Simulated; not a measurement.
Starting structure for a constructed model of the (100) surface of fcc Ag, a pseudomorphic layer of Co in the host's stacking (bottom of the slab: a bare face, its two planes held).

```xyz
7
Lattice="2.9334 0.0000 0.0000 0.0000 2.9334 0.0000 0.0000 0.0000 28.5000" Properties=species:S:1:pos:R:3 pbc="T T T"
Ag     1.4667     1.4667     8.1018
Ag     0.0000     0.0000    10.1761
Ag     1.4667     1.4667    12.2503
Ag     0.0000     0.0000    14.3245
Ag     1.4667     1.4667    16.3987
Ag     0.0000     0.0000    18.4729
Co     1.4667     1.4667    20.3982
```

Computed with PBE (plane waves to 420 eV, PAW).

Slab: 7 atoms, 12.3 Å thick at the start; k 13x13x1, smearing 0.1 eV, dipole-corrected; 2 atoms held, the rest relaxed; symmetry of the start imposed; spin-polarised, no spin-orbit, no U. Held atoms (counted from 1): 1, 2.

Question: Which atoms move most when this structure relaxes, how far, and what energy is gained?

Answer: the energy falls by 0.064 eV. The run ends with a moment of 1.9 μB a cell. It is one candidate, not shown to be the stable structure of the face. Moves over a fifth of the largest (Å, atoms counted from 1):

```tsv
atom	Δx	Δy	Δz
Co7	0.00	0.00	-0.17
Ag6	0.00	0.00	0.04
```

Path of the relaxation:

| step | E − E_final (eV) | largest force component (eV/Å) |
|---|---|---|
| 1 | 0.064 | 0.558 |
| 2 | 0.000 | 0.025 |
| 3 | 0.000 | 0.025 |
| 4 | 0.000 | 0.014 |
